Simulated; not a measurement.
A computed series for Ti3SiC2: pressure series

The parent structure is Ti$_{3}$SiC$_{2}$ (space group P6_3/mmc, No. 194; a = 3.073 Å, c = 17.723 Å).

Cell and atoms are relaxed at each pressure.

Levels (PAW): PBE (420 eV, scalar-relativistic without spin-orbit coupling); PBEsol (420 eV, spin-orbit coupling left out).

The base cell above is that of PBE; each level relaxes its own structures.

| case | shortest interatomic distance, PBE | shortest interatomic distance, PBEsol |
|---|---|---|
| pressure −2 GPa | 2.097 Å | 2.079 Å |
| pressure −1 GPa | 2.095 Å | 2.077 Å |
| pressure 0.3 GPa | 2.091 Å | 2.074 Å |
| pressure 0.7 GPa | 2.090 Å | 2.073 Å |
| pressure 1.5 GPa | 2.088 Å | 2.071 Å |
| pressure 3 GPa | 2.084 Å | 2.067 Å |
| pressure 5 GPa | 2.079 Å | 2.062 Å |
| pressure 7.5 GPa | 2.073 Å | 2.057 Å |
| pressure 10 GPa | 2.067 Å | 2.051 Å |

PBE lies above PBEsol in every row, by 0.016 Å to 0.018 Å. They put the cases in the same order.

Load acts through the strain it causes; cell and atoms are relaxed under it. No phonon test of stability was made. Competing high-pressure phases were not computed. The final runs are not spin-polarised.
